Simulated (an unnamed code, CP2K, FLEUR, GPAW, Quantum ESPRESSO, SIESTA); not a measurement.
Ga₂Pt (P1, 3 atoms in the cell) computed with different codes at matched settings

Self-consistent single point.

```
Ga2Pt
1.0
    0.00000     2.96792     2.96792
    2.96792     0.00000     2.96792
    2.96792     2.96792     0.00000
Ga Pt
2 1
Direct
  0.74944   0.75120   0.74284
  0.22309   0.26757   0.25428
  0.02747   0.98123   0.00288
```

Shared settings, as the unnamed code writes them: kpoints.mp_grid.grid = 6 6 6; scf.occupations.method = fermi_dirac; scf.occupations.width = 0.1 eV. Potentials and cutoffs stand in the table.

| code | model | pressure (GPa) | largest force (eV/Å) | cutoff |
|---|---|---|---|---|
| FLEUR | PBEsol, all-electron FLAPW (FLEUR), scalar-relativistic valence | – | 1.155 | Kmax 3.7 1/bohr |
| CP2K | PBEsol, GPW, TZVP-MOLOPT-SR-GTH basis, GTH-PBE potentials (GTH_POTENTIALS) | 1.41 | 1.212 | grid 600 Ry |
| GPAW | PBEsol, GPAW PAW datasets PBEsol (made by gpaw-setup) | 1.00 | 1.195 | 600 eV |
| SIESTA | GGA PBEsol, numerical atomic orbitals DZP, PseudoDojo PBEsol standard norm-conserving potentials (rewritten from UPF to PSML) | 2.27 | 1.317 | grid 350 Ry |
| Quantum ESPRESSO | PBEsol, GBRV 1.5 ultrasoft (PBESOL) pseudopotentials | 0.23 | 1.144 | 50 Ry |
| unnamed code | PBEsol, PAW files made with PBE | 0.46 | 1.145 | default |

Size of the force on each atom (eV/Å): Sizes of forces hide their directions.

```
code                Ga1    Ga2    Pt3
----------------  -----  -----  -----
FLEUR             0.424  0.785  1.155
CP2K              0.454  0.828  1.212
GPAW              0.435  0.818  1.195
SIESTA            0.464  0.922  1.317
Quantum ESPRESSO  0.419  0.780  1.144
unnamed           0.420  0.779  1.145
```

A dash marks a value that a program does not give, or that is left out as unsure.

On the unnamed code's run: spin-orbit coupling is off. Spin polarisation is off.

The spread over the programs that give each value: pressure within 2.04 GPa; largest force within 0.173 eV/Å.

CP2K and SIESTA use small atom-centred bases, whose incompleteness enters pressures, forces and empty levels differently from a plane-wave cutoff. FLEUR treats all electrons, but the usual bases taken here (sphere radii, linearisation, local orbitals, empty states) were not tested for convergence, so the values are no reference for the others. The unnamed code's pressure is given at a fixed set of plane waves, as the other plane-wave codes print theirs; with its correction for the finite basis it is 0.52 GPa. In the pressure, SIESTA (by 1.80) lies more than 1 GPa from the median of the plane-wave programs. In the force vectors, SIESTA (by 0.172) lies more than 0.08 eV/Å from the median of the plane-wave programs.

The starting cell comes from a database of computed structures (which also holds hypothetical and non-ambient phases and stackings), without a prior relaxation at this level. Its atoms were displaced at random from the sites of space group no. 225.

Left out of this page: Elk (not drawn, or without a comparable value).

Keys are those of the unnamed code.
